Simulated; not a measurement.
Start of a relaxation of (BeTe)7/(CuCl)7 zinc blende (110) superlattice on CuCl:

```
CELL_PARAMETERS angstrom
      3.83544     0.00000     0.00000
      0.00000     5.42382     0.00000
      0.00000     0.00000    27.81471
ATOMIC_POSITIONS crystal
  Be 0.00000 0.00000 0.00000
  Te 0.50000 0.25000 0.00000
  Be 0.50000 0.50000 0.07391
  Te 0.00000 0.75000 0.07391
  Be 0.00000 0.00000 0.14782
  Te 0.50000 0.25000 0.14782
  Be 0.50000 0.50000 0.22173
  Te 0.00000 0.75000 0.22173
  Be 0.00000 0.00000 0.29564
  Te 0.50000 0.25000 0.29564
  Be 0.50000 0.50000 0.36955
  Te 0.00000 0.75000 0.36955
  Be 0.00000 0.00000 0.44347
  Te 0.50000 0.25000 0.44347
  Cu 0.50000 0.50000 0.51489
  Cl 0.00000 0.75000 0.51489
  Cu 0.00000 0.00000 0.58384
  Cl 0.50000 0.25000 0.58384
  Cu 0.50000 0.50000 0.65279
  Cl 0.00000 0.75000 0.65279
  Cu 0.00000 0.00000 0.72173
  Cl 0.50000 0.25000 0.72173
  Cu 0.50000 0.50000 0.79068
  Cl 0.00000 0.75000 0.79068
  Cu 0.00000 0.00000 0.85963
  Cl 0.50000 0.25000 0.85963
  Cu 0.50000 0.50000 0.92857
  Cl 0.00000 0.75000 0.92857
```

Calculation: PBE (plane waves to 420 eV, PAW). No spin–orbit coupling. Its k-point mesh 6×5×1, Fermi–Dirac width 0.01 eV.

Held fixed: cell quantities a, b, angles; free forces relaxed under 0.02 eV/Å.

Q: What does it relax into, and how much energy is released?

A: The energy falls by 0.488 eV, and the end has space group Pmm2, which the start had and the run cannot lower.

```
CELL_PARAMETERS angstrom
      3.83544     0.00000     0.00000
      0.00000     5.42382     0.00000
      0.00000     0.00000    27.75548
ATOMIC_POSITIONS crystal
  Be 0.00000 0.95824 0.99881
  Te 0.50000 0.21610 0.00134
  Be 0.50000 0.45073 0.07503
  Te 0.00000 0.71127 0.07285
  Be 0.00000 0.95111 0.14739
  Te 0.50000 0.21078 0.14826
  Be 0.50000 0.45113 0.22173
  Te 0.00000 0.71108 0.22173
  Be 0.00000 0.95111 0.29608
  Te 0.50000 0.21078 0.29521
  Be 0.50000 0.45073 0.36843
  Te 0.00000 0.71127 0.37062
  Be 0.00000 0.95824 0.44465
  Te 0.50000 0.21610 0.44213
  Cu 0.50000 0.50176 0.51153
  Cl 0.00000 0.78070 0.51312
  Cu 0.00000 0.05688 0.57855
  Cl 0.50000 0.29915 0.58672
  Cu 0.50000 0.56050 0.65581
  Cl 0.00000 0.80506 0.65092
  Cu 0.00000 0.03732 0.72173
  Cl 0.50000 0.29589 0.72173
  Cu 0.50000 0.56050 0.78765
  Cl 0.00000 0.80506 0.79255
  Cu 0.00000 0.05688 0.86491
  Cl 0.50000 0.29915 0.85674
  Cu 0.50000 0.50176 0.93194
  Cl 0.00000 0.78070 0.93034
```
